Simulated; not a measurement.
For SnF4 (I4/mmm, No. 139), PBE (PAW) gives:

- equilibrium lattice constant a = 4.161 Å
- lattice parameter c = 8.810 Å

Task: What does r²SCAN (PAW) give for the same quantities?

Result: 
- lattice constant a: 4.077 Å (decreases by 2.0 %)
- lattice parameter c: 7.867 Å (falls by 11 %)

Changes are worked out from the printed values.

Unless a cell is named, each level is at its own relaxed cell (PBE 15.26, r²SCAN 13.08 Å³/atom).

The program's density-functional and Hartree–Fock values are scalar-relativistic unless marked +SOC, with PAW data made under PBE.
